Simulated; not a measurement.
**Short convergence ladders for VBr₂ (P3m1, 3 atoms in the cell)**

```yaml
crystal:
  lattice:
    - [3.83503, 0.00000, 0.00000]
    - [-1.91752, 3.32123, 0.00000]
    - [0.00000, 0.00000, 6.43209]
  atoms:
    - { symbol: V, position: [0.00000, 0.00000, 0.00777], spin: 2.0 }
    - { symbol: Br, position: [0.33333, 0.66667, 0.22860] }
    - { symbol: Br, position: [0.66667, 0.33333, 0.77140] }
```
(The spins are starting values, not results.)

Base method: PBEsol, default PAW files made with PBE (plane waves).

Base settings: basis.ecutwfc = 420 eV; kpoints.mp_grid.grid = 6 6 2; hamiltonian.xc = pbesol; hamiltonian.pseudopotentials = {kind: paw} (the program's default PAW files); magnetization.spin_polarized = true; scf.occupations.method = fermi_dirac; scf.occupations.width = 0.05 eV.

The count of work is k-points × plane waves × bands × iterations; it is no time. 

**The cutoff for other potential files**

Level: DFT, PBEsol, plane waves, harder PAW files (source: dft) made with PBE.

In this ladder: hamiltonian.pseudopotentials = {kind: paw, source: dft}.

The second cell is the first with its lattice scaled by 0.98.

The mesh stays at the base's, so the ladder's end is converged at best in this setting alone.

The first pressure column holds the program's estimate of the finite-basis (Pulay) stress, which hides part of the cutoff error; the other is without it.

Only quantities that move along the ladder and can be compared are tabulated.

```csv
basis.ecutwfc,free energy less the last step's (meV/atom),energy of the compressed cell less the first (meV/atom),pressure (GPa),pressure without the Pulay estimate (GPa),largest difference of a force vector from the last step's (eV/Å),count of work / last
380 eV,2293.80,7.94,-3.74,-66.53,0.091,0.12
460 eV,524.65,-13.73,-2.89,-20.78,0.019,0.15
590 eV,40.82,-16.76,-2.91,-4.89,0.001,0.21
715 eV,2.27,-17.08,-2.91,-3.07,0.000,0.28
840 eV,0.19,-17.07,-2.91,-2.92,0.000,0.36
1010 eV,0.09,-17.07,-2.91,-2.92,0.000,0.47
1260 eV,0.04,-17.06,-2.91,-2.91,0.000,0.65
1680 eV,0.00,-17.06,-2.91,-2.91,0.000,1.0
```

Coarsest basis.ecutwfc that holds the pressure without the Pulay estimate within 1 GPa of the last step, with all finer ones: 715 eV, at 0.28 of the last step's count of work; the step before is off by 2.0 GPa.

Coarsest basis.ecutwfc that holds the free energy within 0.5 meV/atom of the last step, with all finer ones: 840 eV, at 0.36 of the last step's count of work; the step before is off by 2.3 meV/atom.

Coarsest basis.ecutwfc that holds the forces within 0.01 eV/Å of the last step, with all finer ones: 590 eV, at 0.21 of the last step's count of work; the step before is off by 0.019 eV/Å.

The energy difference between the two cells stays within 1 meV/atom of the last step's from 590 eV on, the total only from 840 eV on: much of the error is common to both cells and cancels.

At the lowest cutoff the pressure without the Pulay estimate lies 63.6 GPa under the last step's, the usual sign of Pulay stress in an incomplete plane-wave basis.

**The relaxed cell against the cutoff**

On VBr2 (P-3m1, 3 atoms in the cell): atoms on their sites.

In this ladder: relax = cell and atoms.

The mesh stays at the base's, so the ladder's end is converged at best in this setting alone.

Only quantities that move along the ladder and can be compared are tabulated.

| basis.ecutwfc | relaxed volume (Å³/atom) | relaxation steps |
|---|---|---|
| 210 eV | 26.402 | 49 |
| 250 eV | 26.266 | 26 |
| 295 eV | 25.900 | 26 |
| 355 eV | 26.116 | 10 |
| 420 eV | 26.113 | 5 |
| 505 eV | 26.122 | 5 |
| 630 eV | 26.118 | 5 |
| 840 eV | 26.117 | 5 |

Coarsest basis.ecutwfc that holds the relaxed volume within 0.131 Å³/atom of the last step, with all finer ones: 355 eV; the step before is off by 0.22 Å³/atom.

At the lowest cutoff the cell relaxes to a volume 1.1 % larger than at the highest. The program relaxes on a stress corrected for the finite basis.

On the base run: the starting cell comes from a database of computed structures (which also holds hypothetical and non-ambient phases and stackings), without a prior relaxation at this level. Its lattice was rescaled by up to half a per cent. One atom was moved a little off its site on purpose. With one magnetic atom in the cell only a parallel order is possible.

Keys are those of the program.
